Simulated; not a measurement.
A computed series for Na2S: response to strain

The parent structure is Na2S in the anti-fluorite structure (space group Fm-3m, No. 225).

```yaml
crystal:
  lattice:
    - [0.00000, 3.25070, 3.25070]
    - [3.25070, 0.00000, 3.25070]
    - [3.25070, 3.25070, 0.00000]
  atoms:
    - { symbol: Na, position: [0.25000, 0.25000, 0.25000] }
    - { symbol: Na, position: [0.75000, 0.75000, 0.75000] }
    - { symbol: S, position: [0.00000, 0.00000, 0.00000] }
```

Cartesian axes are those of the cell as printed.

Strains are applied to the cell and any free atomic positions relax.

Computed with PBEsol/PAW, no spin-orbit coupling.

Notes on the quantities. energy relative to the base: free energy F.

| uniaxial strain ε_zz (%) | energy relative to the base (meV/atom) |
|---|---|
| 0 | 0.0 |
| 0.5 | 0.1 |
| 1 | 0.4 |
| 1.5 | ? |
| 2 | 1.5 |
| 2.5 | 2.4 |
| 3 | 3.5 |

Task: Fit ΔE = Aε² + Bε³ (ε in %) to the rows shown and predict the withheld row.

Result: Least squares on the printed values gives A = 0.361 and B = 0.0093 meV/atom (largest residual 0.0 meV/atom); this predicts 0.8 meV/atom, and the run gives 0.9 meV/atom, in agreement.

No phonon test of stability was made.
